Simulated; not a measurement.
Band offsets of HgTe less MgTe at a (111) junction, both in the zinc blende type (MgTe held in this type, which need not be the stable form) on the lattice of HgTe, plain interfaces, from a (MgTe)4/(HgTe)5 superlattice relaxed at PBE. Every level ran on that geometry; hybrids on coarser meshes.

Levels used, each named beside its values: PBE (plane waves to 420 eV, PAW); HSE06 (plane waves to 420 eV, PAW); HSE06 with spin-orbit coupling (plane waves to 420 eV, PAW). Geometries and values that name no level are of the first. Values not marked SOC have no spin–orbit coupling. Its k-point mesh 9×9×1, Fermi–Dirac width 0.01 eV. HSE06 ran on meshes of its own (6×6×2, 6×6×1); its edges and gaps are taken over the mesh and over extra points off it, mostly where PBE has its edges.

| level | valence offset (eV) | conduction offset (eV) | alignment |
|---|---|---|---|
| HSE06 | +0.93 | – | – |
| HSE06+SOC | +1.04 | – | – |

HgTe is a zero-gap semimetal with inverted bands, so no conduction offset or alignment type is given.
